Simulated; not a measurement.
**Report: CsPbCl$_{3}$ (Pm-3m), biaxial stress in the (001) plane**

Cell and atoms are relaxed with PBEsol to each stress (compression positive); bands and masses by PBEsol with spin-orbit coupling, rigid bands (plane waves, PAW). Strains are changes of length against the unloaded cell.

```cif
data_Cl3CsPb
_chemical_formula_sum 'Cs1 Pb1 Cl3'
_space_group_name_H-M_alt 'Pm-3m'
_space_group_IT_number 221
_space_group_name_Hall '-P 4 2 3'
_cell_length_a 5.61822
_cell_length_b 5.61822
_cell_length_c 5.61822
_cell_angle_alpha 90.000
_cell_angle_beta 90.000
_cell_angle_gamma 90.000
loop_
_atom_site_label
_atom_site_type_symbol
_atom_site_symmetry_multiplicity
_atom_site_Wyckoff_symbol
_atom_site_fract_x
_atom_site_fract_y
_atom_site_fract_z
_atom_site_occupancy
Cs1 Cs 1 a 0.00000 0.00000 0.00000 1
Pb1 Pb 1 b 0.50000 0.50000 0.50000 1
Cl1 Cl 3 c 0.00000 0.50000 0.50000 1
```

| stress (GPa) | strain [001] (%) | strain [100] (%) | gap (eV) | mₑ* [001] | mₑ* [100] | mₕ* [001] | mₕ* [100] |
|---|---|---|---|---|---|---|---|
| -2.00 | -0.97 | 3.98 | 0.847 | 0.20 | 0.20 | 0.151 | 0.22 |
| -1.00 | -0.44 | 1.73 | 0.733 | 0.184 | 0.183 | 0.150 | 0.176 |
| 0 | 0 | 0 | 0.617 | 0.164 | 0.164 | 0.146 | 0.146 |
| 1.00 | 0.40 | -1.40 | 0.500 | 0.145 | 0.148 | 0.138 | 0.123 |
| 2.00 | 0.77 | -2.59 | 0.381 | 0.126 | 0.131 | 0.126 | 0.103 |

[001] is the normal of the loaded plane; [010] strains as [100]. Masses are conductivity masses at 300 K in electron masses.

Task: From the two loads next to zero, find the biaxial modulus and the ratio of out-of-plane to in-plane strain.

Result: Between -1.00 and 1.00 GPa the strain along [100] changes by -3.13 % and that along [001] by 0.84 %. The modulus is 2.00/0.0313 = 64 GPa and the ratio of the strains -0.27 (PBEsol, atoms relaxed). For a cubic (001) plane the ratio is −2C₁₂/C₁₁ and the modulus C₁₁ + C₁₂ − 2C₁₂²/C₁₁, which gives C₁₁ ≈ 58 GPa and C₁₂ ≈ 7.8 GPa.

Task: Is the response still linear at the largest tension?

Result: The modulus predicts 3.13 % at -2.00 GPa; the table has 3.98 %, so the crystal is softer there.

Task: How fast does the gap move on either side of zero load?

Result: Under tension, (0.733 − 0.617) eV over -1.00 GPa = -116 meV/GPa, or about 6.7 eV per unit strain; under compression, (0.500 − 0.617) eV over 1.00 GPa = -117 meV/GPa, or about 8.4 eV per unit strain. The two slopes part by 1 meV/GPa; gaps are resolved to about 0.01 eV, which allows 20 meV/GPa, so these rows don't tell them apart.

Task: Take the carrier density and the relaxation time as fixed, so that ρ ∝ m*. What gauge factor (Δρ/ρ)/ε follows for current along [100] at the loads next to zero?

Result: holes at -1.00 GPa: (0.176/0.146 − 1)/0.0173 ≈ 12; holes at 1.00 GPa: (0.123/0.146 − 1)/-0.0140 ≈ 11. These are means over a finite load; the small-strain gauge factor can differ. Carriers and loads whose mass moves by under 12 % aren't resolved and aren't listed. The change of shape, which adds a term of order 1 to 2, and that of the scattering between valleys or bands are left out.

Masses are those of dilute carriers in rigid bands with one relaxation time, without polarons. Third decimals of gaps are kept for the arithmetic. Every relaxation keeps the starting phase (space group P4/mmm under this load), so a transition, a distortion that breaks the symmetry or fracture can't show.

CsPbCl3 (Pm-3m): a high-temperature phase held by its symmetry.
